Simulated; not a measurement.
**BeTe under a change: biaxial strain +1.25 %, plane normal [111], relaxed out of plane**

The parent structure is BeTe in the zinc blende structure (space group F-43m, No. 216; a = 5.664 Å). Axes: x, y, z lie along the cube axes.

Perturbation: biaxial strain +1.25 %, plane normal [111], relaxed out of plane (Cartesian); in-plane vectors clamped, the third vector and the atoms free.

The values are results of PBE/PAW, without spin-orbit coupling, not measurements. Settings: 10×10×10 k-points, 0.05 eV Fermi–Dirac smearing.

```json
[
 {"quantity": "space group", "base": "F-43m (No. 216)", "changed": "R3m (No. 160)", "shift": "–"},
 {"quantity": "energy relative to the base (free energy F)", "base": "0 meV/atom", "changed": "+2.9 meV/atom", "shift": "+2.9 meV/atom"},
 {"quantity": "pressure (mean of the normal stresses, compression positive)", "base": "0.01 GPa", "changed": "-1.08 GPa", "shift": "-1.09 GPa"},
 {"quantity": "band gap", "base": "2.03 eV", "changed": "1.99 eV", "shift": "-0.04 eV"},
 {"quantity": "gap character", "base": "–", "changed": "indirect, Γ → F", "shift": "–"},
 {"quantity": "smallest direct gap", "base": "3.64 eV", "changed": "3.40 eV", "shift": "-0.24 eV"},
 {"quantity": "valence-band top at Γ (three highest levels, from the VBM)", "base": "0.00, 0.00, 0.00 eV", "changed": "0.00, -0.12, -0.12 eV", "shift": "–"},
 {"quantity": "valley order (the lowest conduction-band minima on the path, energy above the VBM, named in the base's zone)", "base": "X along ⟨100⟩ 2.03 eV; L along ⟨111⟩ 3.04 eV", "changed": "X along [001] 1.99 eV; L along [111] 2.78 eV; L along [1-1-1] 2.95 eV; Γ 3.40 eV", "shift": "–"},
 {"quantity": "out-of-plane strain", "base": "–", "changed": "-0.47 %", "shift": "–"},
 {"quantity": "ratio −ε⊥/ε∥", "base": "–", "changed": "0.37", "shift": "–"},
 {"quantity": "mean in-plane stress (compression positive)", "base": "–", "changed": "-1.6 GPa", "shift": "–"}
]
```

With Te present, leaving out spin-orbit coupling can change the band edges. No phonon test of stability was made. k-point labels follow each cell's own Brillouin zone.
